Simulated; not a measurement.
A self-consistent single point of YN (I4mm, 2 atoms in the cell) with the unnamed code.

Method: PBE, PAW files (plane waves; the unnamed code).

The change in words: 1 x 1 x 1 supercell, one Y atom moved by 0.02 angstrom along z. Reference geometry:
```
YN
1.0
    0.00000     2.42780     2.42780
    2.42780     0.00000     2.42780
    2.42780     2.42780     0.00000
Y N
1 1
Cartesian
  0.00000   0.00000   0.00000
  2.42780   2.42780   2.42780
```

Reference input (self-consistent single point, DFT, PBE, plane waves, PAW files): basis.ecutwfc = 420 eV; kpoints.mp_grid.grid = 9 9 9; hamiltonian.xc = pbe; hamiltonian.pseudopotentials = {kind: paw} (the program's default PAW files); scf.occupations.method = fermi_dirac; scf.occupations.width = 0.01 eV. This run's input differs from it in these lines:

```diff
@@ -7,3 +7,3 @@
   atoms:
-    - { symbol: Y, position_ang: [0.000000, 0.000000, 0.000000] }
+    - { symbol: Y, position_ang: [-0.000000, -0.000000, 0.020000] }
     - { symbol: N, position_ang: [2.427800, 2.427800, 2.427800] }
```

Output (repeated stretches shortened):

```
SCF iter   1: F=—  HF=-4236.234603 eV  |F-HF|=—  |Δ(HF+E_count)|=         —  Δρ=5.02e-2  dr2=9.91e-1  ethr=3.10e-3  ⟨swp⟩=5.8  Hψ=4749  notcnv=0
all-band conjugate gradients solve this SCF's bands
preconditioner: auto → none
SCF iter   2: F=—  HF=-4236.085718 eV  |F-HF|=—  |Δ(HF+E_count)|=   1.49e-1  Δρ=1.99e-2  dr2=1.03e-1  ethr=3.10e-3  ⟨swp⟩=2.1  Hψ=1817  notcnv=0
SCF iter   3: F=—  HF=-4236.087048 eV  |F-HF|=—  |Δ(HF+E_count)|=   1.33e-3  Δρ=4.05e-3  dr2=3.75e-3  ethr=6.44e-4  ⟨swp⟩=2.0  Hψ=1167  notcnv=0
SCF iter   4: F=—  HF=-4236.087518 eV  |F-HF|=—  |Δ(HF+E_count)|=   4.71e-4  Δρ=3.88e-4  dr2=3.54e-5  ethr=2.34e-5  ⟨swp⟩=2.7  Hψ=1411  notcnv=0
SCF iter   5: F=—  HF=-4236.087517 eV  |F-HF|=—  |Δ(HF+E_count)|=   1.66e-6  Δρ=9.32e-5  dr2=2.50e-6  ethr=2.21e-7  ⟨swp⟩=2.6  Hψ=1395  notcnv=0
SCF iter   6: F=—  HF=-4236.087517 eV  |F-HF|=—  |Δ(HF+E_count)|=   1.52e-7  Δρ=3.85e-5  dr2=5.15e-7  ethr=1.56e-8  ⟨swp⟩=1.9  Hψ=1168  notcnv=0
SCF iter   7: F=-4236.087517 eV  HF=-4236.087517 eV  |F-HF|=6.29e-9  |Δ(HF+E_count)|=   9.64e-8  Δρ=4.79e-6  dr2=7.43e-9  ethr=6.25e-10  ⟨swp⟩=3.0  Hψ=3149  notcnv=0
SCF 1 converged in 7 iterations: F = -4236.087517 eV  dr2 = 7.43e-9
Free energy (F): -4236.087517 eV
Internal energy: -4236.087517 eV  (E = F + TS)
E sigma→0 (E₀):  -4236.087517 eV
Entropy (-TS):   -0.000000 eV (-0.000 meV/atom)
Fermi energy:    12.417293 eV
--- Forces (eV/Å), atoms counted from 1 ---
  atom   1  Y     -0.00000000     0.00000000    -0.02745032
  atom   2  N      0.00000000     0.00000000     0.02745128
--- Stress (GPa, compression-positive) ---
        5.286110       0.000000       0.000000
        0.000000       5.286110       0.000000
        0.000000       0.000000       5.384802
  P = ⅓ Tr σ = 5.3190 GPa (53.190 kbar)
  The stress holds the Pulay correction. Without it, at fixed plane waves, as pw.x and ABINIT print it: P = 5.1596 GPa
```

The run converged in 7 iterations. Against the reference run the free energy hardly moves (within 1 meV/atom), the pressure moves little (5.31 to 5.32 GPa), the largest force goes from 0.000 to 0.027 eV/Å and the gap on the mesh hardly changes (0.212 to 0.216 eV).

The starting cell has typed, rounded lattice constants, without a prior relaxation at this level. Its lattice was rescaled by up to half a per cent. For this run, on top of that: 1 x 1 x 1 supercell, one Y atom moved by 0.02 angstrom along z. With a pressure of about 5 GPa the cell is away from its equilibrium volume at this level. The unnamed code's pressure includes its estimate of the finite-basis (Pulay) stress.

Keys are those of the unnamed code.
